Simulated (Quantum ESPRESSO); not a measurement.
Input and output of a self-consistent single point for YOF (R-3m, 6 atoms in the cell) (Quantum ESPRESSO)

Level of theory: PBEsol, GBRV 1.5 ultrasoft (PBESOL) pseudopotentials (plane waves; Quantum ESPRESSO 7.5).

Input:

```fortran
&control
  calculation = 'scf'
  prefix = 'run'
  outdir = './tmp'
  pseudo_dir = './'
  tprnfor = .true.
  tstress = .true.
/
&system
  ibrav = 0
  nat = 6
  ntyp = 3
  ecutwfc = 40
  ecutrho = 320
  occupations = 'smearing'
  smearing = 'fermi-dirac'
  degauss = 0.000734986
/
&electrons
  conv_thr = 1.0d-10
/
ATOMIC_SPECIES
Y     88.9058  y_pbesol_v1.4.uspp.F.UPF
O     15.9990  o_pbesol_v1.2.uspp.F.UPF
F     18.9984  f_pbesol_v1.4.uspp.F.UPF
ATOMIC_POSITIONS crystal
Y     0.741570000    0.741570000    0.741570000
Y     0.258430000    0.258430000    0.258430000
O     0.621167000    0.621167000    0.621167000
O     0.378833000    0.378833000    0.378833000
F     0.130523000    0.130523000    0.130523000
F     0.869477000    0.869477000    0.869477000
K_POINTS automatic
8 8 8  0 0 0
CELL_PARAMETERS angstrom
   1.914176764     1.105150470     6.350781000
  -1.914176764     1.105150470     6.350781000
   0.000000000    -2.210300940     6.350781000
```

Output, abridged:

```
     Message from routine setup:
     using ibrav=0 with symmetry is DISCOURAGED, use correct ibrav instead
     G-vector sticks info
     --------------------
     sticks:   dense  smooth     PW     G-vecs:    dense   smooth      PW
     Sum        2249    1115    367                52695    18679    3435

     bravais-lattice index     =            0
     lattice parameter (alat)  =      12.7073  a.u.
     unit-cell volume          =     543.9744 (a.u.)^3
     number of atoms/cell      =            6
     number of atomic types    =            3
     number of electrons       =        48.00
     number of Kohn-Sham states=           29
     kinetic-energy cutoff     =      40.0000  Ry
     charge density cutoff     =     320.0000  Ry
     scf convergence threshold =      1.0E-10
     mixing beta               =       0.7000
     number of iterations used =            8  plain     mixing
     Exchange-correlation= SLA  PW   PSX  PSC
                           (   1   4  10   8   0   0   0)

     crystal axes: (cart. coord. in units of alat)
               a(1) = (   0.284660   0.164349   0.944435 )
               a(2) = (  -0.284660   0.164349   0.944435 )
               a(3) = (   0.000000  -0.328698   0.944435 )

     reciprocal axes: (cart. coord. in units 2 pi/alat)
               b(1) = (  1.756479  1.014104  0.352945 )
               b(2) = ( -1.756479  1.014104  0.352945 )
               b(3) = (  0.000000 -2.028207  0.352945 )

     ./y_pbesol_v1.4.uspp.F.UPF
     Pseudo is Ultrasoft + core correction, Zval = 11.0
     Using radial grid of  885 points,  6 beta functions with:
     Q(r) pseudized with  8 coefficients,  rinner =    1.200   1.200   1.200
                                                       1.200   1.200

     ./o_pbesol_v1.2.uspp.F.UPF
     Pseudo is Ultrasoft + core correction, Zval =  6.0
     Using radial grid of  737 points,  5 beta functions with:
     Q(r) pseudized with  8 coefficients,  rinner =    0.900   0.900   0.900
                                                       0.900   0.900

     ./f_pbesol_v1.4.uspp.F.UPF
     Pseudo is Ultrasoft, Zval =  7.0
     Using radial grid of  799 points,  4 beta functions with:
     Q(r) pseudized with  8 coefficients,  rinner =    0.950   0.950   0.950

     atomic species   valence    mass     pseudopotential
     Y                11.00    88.90580     Y ( 1.00)
     O                 6.00    15.99900     O ( 1.00)
     F                 7.00    18.99840     F ( 1.00)

     12 Sym. Ops., with inversion, found

   Cartesian axes

     site n.     atom                  positions (alat units)
         1        Y      tau(   1) = (   0.0000000   0.0000000   2.1010945  )
         2        Y      tau(   2) = (   0.0000000   0.0000000   0.7322112  )
         3        O      tau(   3) = (   0.0000000   0.0000000   1.7599560  )
         4        O      tau(   4) = (   0.0000000   0.0000000   1.0733497  )
         5        F      tau(   5) = (   0.0000000   0.0000000   0.3698116  )
         6        F      tau(   6) = (   0.0000000   0.0000000   2.4634942  )

     number of k points=    65  Fermi-Dirac smearing, width (Ry)=  0.0007
                       cart. coord. in units 2pi/alat
        k(    1) = (   0.0000000   0.0000000   0.0000000), wk =   0.0039062
        k(    2) = (   0.0000000  -0.2535259   0.0441181), wk =   0.0234375
        k(    3) = (   0.0000000  -0.5070518   0.0882362), wk =   0.0234375
   [... 62 lines left out ...]

     Dense  grid:    52695 G-vectors     FFT dimensions: (  75,  75,  75)

     Smooth grid:    18679 G-vectors     FFT dimensions: (  54,  54,  54)

     Initial potential from superposition of free atoms

     starting charge      47.9917, renormalised to      48.0000

     Self-consistent Calculation

     iteration #  1     ecut=    40.00 Ry     beta= 0.70
     Davidson diagonalization with overlap
     ethr =  1.00E-02,  avg # of iterations =  2.0

     total energy              =    -347.16271194 Ry
     estimated scf accuracy    <       1.51553528 Ry

     iteration #  2     ecut=    40.00 Ry     beta= 0.70
     Davidson diagonalization with overlap
     ethr =  3.16E-03,  avg # of iterations =  4.0

     total energy              =    -347.14885027 Ry
     estimated scf accuracy    <       3.73780567 Ry

     iteration #  3     ecut=    40.00 Ry     beta= 0.70
     Davidson diagonalization with overlap
     ethr =  3.16E-03,  avg # of iterations =  4.0

     total energy              =    -347.90522823 Ry
     estimated scf accuracy    <       0.11652478 Ry

   [... 7 blocks of this kind left out ...]

     iteration # 11     ecut=    40.00 Ry     beta= 0.70
     Davidson diagonalization with overlap
     ethr =  5.52E-12,  avg # of iterations =  5.7

     total energy              =    -347.92080978 Ry
     estimated scf accuracy    <          1.8E-09 Ry

     iteration # 12     ecut=    40.00 Ry     beta= 0.70
     Davidson diagonalization with overlap
     ethr =  3.71E-12,  avg # of iterations =  2.0

     End of self-consistent calculation

          k = 0.0000 0.0000 0.0000 (  2353 PWs)   bands (ev):

   -31.7550 -31.7004 -14.5411 -13.5840 -11.8794 -11.7130 -11.7130 -11.6368
   -11.6298 -11.6298  -7.1283  -6.9957   3.5089   3.6283   3.6283   4.4747
     4.4747   4.5468   6.2520   6.4738   6.4738   7.0177   7.0177   7.8150
    13.2446  14.0389  14.0389  14.6384  14.6384

          k = 0.0000-0.2535 0.0441 (  2338 PWs)   bands (ev):

   -31.7484 -31.6978 -14.5219 -13.6599 -12.1008 -11.7489 -11.7262 -11.6458
   -11.6441 -11.4468  -7.0439  -6.9418   3.5014   3.6539   3.7334   4.4258
     4.5522   4.5801   6.2999   6.4317   6.4981   6.9003   7.0935   7.7621
    13.7048  14.0192  14.0803  14.2618  14.7619

   [... 63 blocks of this kind left out ...]

     the Fermi energy is     9.8418 ev

!    total energy              =    -347.92080978 Ry
     estimated scf accuracy    <          2.2E-11 Ry
     smearing contrib. (-TS)   =       0.00000000 Ry
     internal energy E=F+TS    =    -347.92080978 Ry

     The total energy is F=E-TS. E is the sum of the following terms:
     one-electron contribution =     -83.19773183 Ry
     hartree contribution      =      69.28493236 Ry
     xc contribution           =     -87.61673965 Ry
     ewald contribution        =    -246.39127066 Ry

     convergence has been achieved in  12 iterations

     Forces acting on atoms (cartesian axes, Ry/au):

     atom    1 type  1   force =     0.00000000    0.00000000   -0.00943534
     atom    2 type  1   force =     0.00000000   -0.00000000    0.00943534
     atom    3 type  2   force =     0.00000000    0.00000000    0.00279150
     atom    4 type  2   force =     0.00000000    0.00000000   -0.00279150
     atom    5 type  3   force =    -0.00000000    0.00000000   -0.00166769
     atom    6 type  3   force =    -0.00000000    0.00000000    0.00166769

     Total force =     0.014114     Total SCF correction =     0.000014

          total   stress  (Ry/bohr**3)                   (kbar)     P=      -60.03
  -0.00041215   0.00000000   0.00000000          -60.63        0.00        0.00
  -0.00000000  -0.00041215  -0.00000000           -0.00      -60.63       -0.00
   0.00000000   0.00000000  -0.00039998            0.00        0.00      -58.84

   JOB DONE.
```

The run converged in 12 iterations.

The starting cell comes from a database of computed structures (which also holds hypothetical and non-ambient phases and stackings), without a prior relaxation at this level. Its lattice was rescaled by a random factor within 2.5 % of one. With a pressure of about -6 GPa the cell is away from its equilibrium volume at this level.

Cost on one core of a shared machine: roughly 4 min.
